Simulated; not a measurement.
The complex Mo vacancy + Al on the Mo site in bcc Mo (the Mo site; Mo 2.74 Å away) and its isolated parts, neutral cells.

All values below come from PBE, PAW (plane waves to 420 eV). Details: 54-site cell; 4×4×4 shifted k-points; not converged in cell size; the relaxation kept the symmetry of the starting site.

```
defect             charge  E_f, elements as references (eV)
-----------------  ------  --------------------------------
Mo vacancy              0                              2.96
Al on the Mo site       0                             -0.49
```

Is the complex bound, and by how much?

The complex has E_f = 2.24 eV: 2.96 + -0.49 − (2.24) = 0.23 eV, bound.
